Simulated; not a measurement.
Unnamed-code run on Mn3GaC (P4mm, 5 atoms in the cell): self-consistent single point.

Method: PBEsol, default PAW files made with PBE (plane waves; the unnamed code).

The change in words: lattice scaled by 0.98; basis.ecutrho_ratio: default → 2. Reference geometry:
```xyz
5
Lattice="3.9648 0.0000 0.0000 0.0000 3.9648 0.0000 0.0000 0.0000 3.9648" Properties=species:S:1:pos:R:3 pbc="T T T"
Mn     0.0500     1.9824     1.9824
Mn     1.9824     0.0000     1.9824
Mn     1.9824     1.9824     0.0000
Ga     0.0000     0.0000     0.0000
C      1.9824     1.9824     1.9824
```
Moments meant for the start (each program seeds them in its own way; μB, in the order of the atoms Mn Mn Mn Ga C): 4.0 4.0 4.0 0.0 0.0.

Reference input (self-consistent single point, DFT, PBEsol, plane waves, default PAW files made with PBE): basis.ecutwfc = 30.9 Ry; kpoints.mp_grid.grid = 5 5 5; hamiltonian.xc = pbesol; hamiltonian.pseudopotentials = {kind: paw} (the program's default PAW files); magnetization.spin_polarized = true; scf.occupations.method = gaussian; scf.occupations.width = 0.0073 Ry. This run's input differs from it in these lines:

Unnamed-code input:
```diff
@@ -2,5 +2,5 @@
   lattice:
-    - [3.96481000, 0.00000000, 0.00000000]
-    - [0.00000000, 3.96481000, 0.00000000]
-    - [0.00000000, 0.00000000, 3.96481000]
+    - [3.88551400, 0.00000000, 0.00000000]
+    - [0.00000000, 3.88551400, 0.00000000]
+    - [0.00000000, 0.00000000, 3.88551400]
   atoms:
@@ -13,2 +13,3 @@
   ecutwfc: 30.9 Ry
+  ecutrho_ratio: 2
 kpoints:
```

The program printed (abridged):

```
SCF iter   1: F=—  HF=-15599.378556 eV  |F-HF|=—  |Δ(HF+E_count)|=         —  Δρ=2.14e-1 (↑2.14e-1 ↓1.39e-1)  dr2=7.34e0  dr2_m=1.59e1  M=4.849 μB ∫|m|=5.363 μB  β_m=0.30  ethr=3.10e-3  ⟨swp⟩=5.7  Hψ=5481  notcnv=0  defer=6
Mixer restart at iter 1: flushing history
all-band conjugate gradients solve this SCF's bands
preconditioner: auto → Kerker (q_TF=auto, 2.754 Å⁻¹)
   [... lines left out ...]
SCF iter  16: F=—  HF=-15596.662166 eV  |F-HF|=—  |Δ(HF+E_count)|=   2.18e-9  Δρ=2.24e-6 (↑2.24e-6 ↓1.91e-6)  dr2=6.97e-9  dr2_m=3.96e-10  M=5.029 μB ∫|m|=5.671 μB  β_m=0.78  ethr=9.11e-11  ⟨swp⟩=2.0  Hψ=2297  notcnv=0  defer=199
SCF iter  17: F=-15596.662166 eV  HF=-15596.662166 eV  |F-HF|=1.75e-8  |Δ(HF+E_count)|=   1.84e-9  Δρ=2.98e-6 (↑2.28e-6 ↓2.98e-6)  dr2=1.88e-8  dr2_m=2.41e-10  M=5.029 μB ∫|m|=5.671 μB  ethr=1.12e-11  ⟨swp⟩=8.1  Hψ=6387  notcnv=0
SCF 1 converged in 17 iterations: F = -15596.662166 eV  dr2 = 1.88e-8
Magnetization: 5.0292 μB (33.5146 up, 28.4854 down)
Absolute magnetization: 5.6623 μB (∫|ρ↑−ρ↓|, with the PAW one-centre terms)
Spin contamination: 0.0880 ħ² per cell (⟨S²⟩ above its minimum at these occupations)
Per-site moments (μB) at R_I (Å): [(1.4972769307371037, 0.781174672965225), (1.5419010100607433, 0.8013872625), (1.5419010100607429, 0.8013872625), (-0.09908292597513821, 1.1333327353405476), (-0.13310040564185904, 0.781174672965225)]
Free energy (F): -15596.662166 eV
Internal energy: -15596.634579 eV  (E = F + TS)
E sigma→0 (E₀):  -15596.648372 eV
Entropy (-TS):   -0.027587 eV (-5.517 meV/atom)
Fermi energy:    15.423071 eV
--- Forces (eV/Å), atoms counted from 1 ---
  atom   1  Mn    -1.02118305     0.00000000     0.00000000
   [... lines left out ...]
        0.000000       0.000000     -16.128148
  P = ⅓ Tr σ = -16.0364 GPa (-160.364 kbar)
  The stress holds the Pulay correction, which leaves out the density cutoff's part. Without it, at fixed plane waves, as pw.x and ABINIT print it …
settings of this run that can trade accuracy for cost: basis.ecutrho_ratio < 4. Do not mix this run's numbers with those of runs without the same settings …
```

The run converged in 17 iterations. Against the reference run the free energy falls by 86.9 meV/atom, the pressure goes from -20.77 to -16.04 GPa, the largest force goes from 0.838 to 1.021 eV/Å and the size of the net moment goes from 1.25 to 1.01 μB/atom. The full log also holds: “WARN basis.ecutrho_ratio = 2 (ecutrho = 840.8318350010292 eV) is below the records' recommended cutoff”.

The starting cell comes from a database of computed structures (which also holds hypothetical and non-ambient phases and stackings), without a prior relaxation at this level. Its lattice was rescaled by up to half a per cent. One atom was moved a little off its site on purpose. For this run, on top of that: lattice scaled by 0.98. The magnetic order is the one reached from the typed start; others were not searched systematically. Forces in this geometry exceed 1 eV/Å. The unnamed code's pressure includes its estimate of the finite-basis (Pulay) stress. The cutoff lies below the one recommended for these files.
